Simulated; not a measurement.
## Effect of Te → Ge on MoTe2

Start from MoTe₂ in the 2H-MoS2 type structure (space group P6_3/mmc, No. 194; a = 3.542 Å, c = 14.182 Å; layered, stacked along the Cartesian z axis).

It is then changed as follows: full substitution Te → Ge, then cell and atoms are relaxed.

The values are results of r2SCAN+rVV10/PAW, no spin-orbit coupling, earlier PAW set, not measurements. k-mesh 19×19×3 (Γ-centred); smearing 0.05 eV (Fermi–Dirac), for the changed cell.

```json
{
  "volume_per_atom": "17.91 Å³ (base 25.68 Å³)",
  "lattice_parameter_a": "2.830 Å (base 3.542 Å)",
  "c/a ratio": "5.478 (base 4.004)",
  "space_group": "P6_3/mmc (No. 194) (base P6_3/mmc (No. 194))",
  "shortest_interatomic_distance": "2.769 Å (base 2.721 Å)",
  "band_gap": "zero (base 0.87 eV)"
}
```

Cost of the whole job for the changed cell (relaxation, final SCF and bands): very roughly 19 core-minutes.

With Te present, leaving out spin-orbit coupling can change the band edges. Stability against distortions was not tested. As relaxed here, MoGe2 is a hypothetical phase, not in the database extracts checked. All final runs are without spin polarisation. MoGe2 changed shape or symmetry markedly on relaxing and may have left the parent's structure type. MoGe2 has a high density of states at the Fermi level and may be magnetic at this level.
